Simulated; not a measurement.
The structure below was relaxed with plane-wave PAW DFT at the PBEsol-D3(BJ) level (unnamed code 420 eV), no SOC, earlier PAW set.

```
TiP2
1.0
    2.94101     0.00000     0.00000
   -1.47050     2.54699     0.00000
    0.00000     0.00000     5.35192
Ti P
1 2
Direct
  0.00000   0.00000   0.00000
  0.33333   0.66667   0.34272
  0.66667   0.33333   0.65728
```

Task: Find the space group and the Wyckoff positions.

Result: Space group P-3m1 (No. 164); a = 2.941 Å, b = 2.941 Å, c = 5.352 Å, α = 90.00°, β = 90.00°, γ = 120.00°

```csv
atom,site,symmetry,x,y,z
Ti,1a,-3m.,0.0000,0.0000,0.0000
P,2d,3m.,0.3333,0.6667,0.3427
```

Task: Describe the coordination.

Result: The crystal has 3 atoms in its conventional cell. Conventional cell: a = 2.9410 Å, b = 2.9410 Å, c = 5.3519 Å, α = 90.00°, β = 90.00°, γ = 120.00°. Ti sees 6 P at 2.499 Å and 6 Ti at 2.941 Å. P has 3 P at 2.391 Å and 3 Ti at 2.499 Å. (Neighbours: up to the widest gap in distance over summed covalent radii, below 1.35, at either atom; the Ti-Ti contacts are counted.)

Whether these cells are dynamically stable was not tested. The final runs are not spin-polarised. The cell was made from TiS2 by this change: S → P; the result is a hypothetical phase, not in the database extracts checked. TiP2 is a metal in this run.
